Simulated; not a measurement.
Hypothetical I-43d Si3P4, pressure series

Take Si3P4 (space group I-43d, No. 220; a = 8.083 Å; a hypothetical phase, not in the database extracts checked) as the base.

Cell and atoms are relaxed at each pressure.

Levels (PAW): PBE (420 eV, spin-orbit coupling left out); PBEsol (420 eV, no spin-orbit coupling).

The base cell above is that of PBE; each level relaxes its own structures.

| case | shortest interatomic distance, PBE | shortest interatomic distance, PBEsol |
|---|---|---|
| pressure −2 GPa | 2.292 Å | 2.276 Å |
| pressure −1 GPa | 2.285 Å | 2.271 Å |
| pressure 0.3 GPa | 2.277 Å | 2.263 Å |
| pressure 0.7 GPa | 2.274 Å | 2.261 Å |
| pressure 1.5 GPa | 2.270 Å | 2.258 Å |
| pressure 3 GPa | 2.262 Å | 2.252 Å |
| pressure 5 GPa | 2.253 Å | 2.246 Å |
| pressure 7.5 GPa | 2.244 Å | 2.254 Å |
| pressure 10 GPa | 2.239 Å | 2.264 Å |

The two levels differ by at most about 0.025 Å. They disagree on the order of pressure 7.5 GPa and pressure 3 GPa and of 7 more pairs.

Load acts through the strain it causes; cell and atoms are relaxed under it. No phonon test of stability was made. No other phases were tried under pressure. All final runs are without spin polarisation.
